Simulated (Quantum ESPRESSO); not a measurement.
**A self-consistent single point of Li₃Rh (Fm-3m, 4 atoms in the cell) with Quantum ESPRESSO**

Computed with PBEsol, PseudoDojo standard norm-conserving (PBESOL) pseudopotentials (plane waves; Quantum ESPRESSO 7.5).

The input file:

```fortran
&CONTROL
    calculation = 'scf',
    prefix = 'run',
    outdir = './out',
    pseudo_dir = './',
    verbosity = 'high',
    tprnfor = .true.,
    tstress = .true.,
/
&SYSTEM
    ibrav = 2,
    celldm(1) = 11.26809673,
    nat = 4,
    ntyp = 2,
    ecutwfc = 90,
    occupations = 'smearing',
    smearing = 'fermi-dirac',
    degauss = 0.0073499,
/
&ELECTRONS
    conv_thr = 1e-10,
    mixing_beta = 0.4,
/
ATOMIC_SPECIES
Li     6.9400  Li.upf
Rh   102.9055  Rh.upf
ATOMIC_POSITIONS {angstrom}
Li   -1.49070500    1.49070500    1.49070500
Li   -4.47211500    4.47211500    4.47211500
Li   -2.98141000    2.98141000    2.98141000
Rh    0.00000000    0.00000000    0.00000000
K_POINTS {automatic}
5 5 5  0 0 0
```

Output (repeated stretches shortened):

```
     G-vector sticks info
     --------------------
     sticks:   dense  smooth     PW     G-vecs:    dense   smooth      PW
     Sum        1573    1573    451                41151    41151    6303

     bravais-lattice index     =            2
     lattice parameter (alat)  =      11.2681  a.u.
     unit-cell volume          =     357.6776 (a.u.)^3
     number of atoms/cell      =            4
     number of atomic types    =            2
     number of electrons       =        26.00
     number of Kohn-Sham states=           17
     kinetic-energy cutoff     =      90.0000  Ry
     charge density cutoff     =     360.0000  Ry
     scf convergence threshold =      1.0E-10
     mixing beta               =       0.4000
     number of iterations used =            8  plain     mixing
     Exchange-correlation= PBESOL
                           (   1   4  10   8   0   0   0)

     crystal axes: (cart. coord. in units of alat)
               a(1) = (  -0.500000   0.000000   0.500000 )
               a(2) = (   0.000000   0.500000   0.500000 )
               a(3) = (  -0.500000   0.500000   0.000000 )

     reciprocal axes: (cart. coord. in units 2 pi/alat)
               b(1) = ( -1.000000 -1.000000  1.000000 )
               b(2) = (  1.000000  1.000000  1.000000 )
               b(3) = ( -1.000000  1.000000 -1.000000 )

     ./Li.upf
     Pseudo is Norm-conserving, Zval =  3.0
     Using radial grid of 1944 points,  4 beta functions with:

     ./Rh.upf
     Pseudo is Norm-conserving + core correction, Zval = 17.0
     Using radial grid of 1568 points,  6 beta functions with:

     atomic species   valence    mass     pseudopotential
     Li                3.00     6.94000     Li( 1.00)
     Rh               17.00   102.90550     Rh( 1.00)

     48 Sym. Ops., with inversion, found

     point group O_h (m-3m)
     there are 10 classes
   Cartesian axes

     site n.     atom                  positions (alat units)
         1        Li     tau(   1) = (  -0.2500000   0.2500000   0.2500000  )
         2        Li     tau(   2) = (  -0.7500000   0.7500000   0.7500000  )
         3        Li     tau(   3) = (  -0.5000000   0.5000000   0.5000000  )
         4        Rh     tau(   4) = (   0.0000000   0.0000000   0.0000000  )

   Crystallographic axes

     site n.     atom                  positions (cryst. coord.)
         1        Li     tau(   1) = (  0.2500000  0.2500000  0.2500000  )
         2        Li     tau(   2) = (  0.7500000  0.7500000  0.7500000  )
         3        Li     tau(   3) = (  0.5000000  0.5000000  0.5000000  )
         4        Rh     tau(   4) = (  0.0000000  0.0000000  0.0000000  )

     number of k points=    10  Fermi-Dirac smearing, width (Ry)=  0.0073
                       cart. coord. in units 2pi/alat
        k(    1) = (   0.0000000   0.0000000   0.0000000), wk =   0.0160000
        k(    2) = (  -0.2000000   0.2000000  -0.2000000), wk =   0.1280000
        k(    3) = (  -0.4000000   0.4000000  -0.4000000), wk =   0.1280000
   [... 7 lines left out ...]

     Dense  grid:    41151 G-vectors     FFT dimensions: (  50,  50,  50)

     Initial potential from superposition of free atoms

     starting charge      25.9852, renormalised to      26.0000

     Self-consistent Calculation

     iteration #  1     ecut=    90.00 Ry     beta= 0.40
     Davidson diagonalization with overlap

---- Real-time Memory Report at c_bands before calling an iterative solver
            74 MiB given to the printing process from OS
            44 MiB allocation reported by mallinfo(arena+hblkhd)
------------------
     ethr =  1.00E-02,  avg # of iterations =  4.1

     Threshold (ethr) on eigenvalues was too large:
     Diagonalizing with lowered threshold

     Davidson diagonalization with overlap

---- Real-time Memory Report at c_bands before calling an iterative solver
            80 MiB given to the printing process from OS
            48 MiB allocation reported by mallinfo(arena+hblkhd)
------------------
     ethr =  6.52E-04,  avg # of iterations =  1.0

     total energy              =    -277.27708393 Ry
     estimated scf accuracy    <       0.17883606 Ry

     iteration #  2     ecut=    90.00 Ry     beta= 0.40
     Davidson diagonalization with overlap

---- Real-time Memory Report at c_bands before calling an iterative solver
            91 MiB given to the printing process from OS
            55 MiB allocation reported by mallinfo(arena+hblkhd)
------------------
     ethr =  6.88E-04,  avg # of iterations =  2.1

     total energy              =    -277.31305934 Ry
     estimated scf accuracy    <       0.40271926 Ry

     iteration #  3     ecut=    90.00 Ry     beta= 0.40
     Davidson diagonalization with overlap

---- Real-time Memory Report at c_bands before calling an iterative solver
            93 MiB given to the printing process from OS
            56 MiB allocation reported by mallinfo(arena+hblkhd)
------------------
     ethr =  6.88E-04,  avg # of iterations =  2.0

     total energy              =    -277.35183957 Ry
     estimated scf accuracy    <       0.00426228 Ry

   [... 6 blocks of this kind left out ...]

     iteration # 10     ecut=    90.00 Ry     beta= 0.40
     Davidson diagonalization with overlap

---- Real-time Memory Report at c_bands before calling an iterative solver
           103 MiB given to the printing process from OS
            65 MiB allocation reported by mallinfo(arena+hblkhd)
------------------
     ethr =  1.72E-11,  avg # of iterations =  3.2

     total energy              =    -277.35337878 Ry
     estimated scf accuracy    <          1.1E-10 Ry

     iteration # 11     ecut=    90.00 Ry     beta= 0.40
     Davidson diagonalization with overlap

---- Real-time Memory Report at c_bands before calling an iterative solver
           104 MiB given to the printing process from OS
            65 MiB allocation reported by mallinfo(arena+hblkhd)
------------------
     ethr =  4.30E-13,  avg # of iterations =  2.3

     End of self-consistent calculation

          k = 0.0000 0.0000 0.0000 (  5065 PWs)   bands (ev):

   -69.9699 -38.0078 -37.9267 -37.9267 -37.9267 -37.4038 -37.3797   2.5875
     5.2546   5.2546   5.2546   5.9985   5.9985  12.3969  12.3969  12.3969
    14.7237

     occupation numbers
     1.0000   1.0000   1.0000   1.0000   1.0000   1.0000   1.0000   1.0000
     1.0000   1.0000   1.0000   0.9996   0.9996   0.0000   0.0000   0.0000
     0.0000

          k =-0.2000 0.2000-0.2000 (  5126 PWs)   bands (ev):

   -69.9699 -38.0129 -37.9283 -37.9269 -37.9269 -37.3961 -37.3814   2.9663
     5.2543   5.3507   5.3507   5.9304   5.9304  10.1040  12.2329  12.2329
    14.1698

     occupation numbers
     1.0000   1.0000   1.0000   1.0000   1.0000   1.0000   1.0000   1.0000
     1.0000   1.0000   1.0000   0.9998   0.9998   0.0000   0.0000   0.0000
     0.0000

   [... 8 blocks of this kind left out ...]

     the Fermi energy is     6.7780 ev

!    total energy              =    -277.35337878 Ry
     estimated scf accuracy    <          1.1E-11 Ry
     smearing contrib. (-TS)   =      -0.00174527 Ry
     internal energy E=F+TS    =    -277.35163352 Ry

     The total energy is F=E-TS. E is the sum of the following terms:
     one-electron contribution =    -150.50584717 Ry
     hartree contribution      =      77.96332840 Ry
     xc contribution           =     -47.54662075 Ry
     ewald contribution        =    -157.26249400 Ry

     convergence has been achieved in  11 iterations

     Forces acting on atoms (cartesian axes, Ry/au):

     atom    1 type  1   force =     0.00000000    0.00000000    0.00000000
   [... zero for the other atoms too ...]

     Total force =     0.000000     Total SCF correction =     0.000000

          total   stress  (Ry/bohr**3)                   (kbar)     P=       -4.57
  -0.00003105  -0.00000000   0.00000000           -4.57       -0.00        0.00
  -0.00000000  -0.00003105  -0.00000000           -0.00       -4.57       -0.00
   0.00000000  -0.00000000  -0.00003105            0.00       -0.00       -4.57

   JOB DONE.
```

The run converged in 11 iterations.

The starting cell comes from a database of computed structures (which also holds hypothetical and non-ambient phases and stackings), without a prior relaxation at this level.
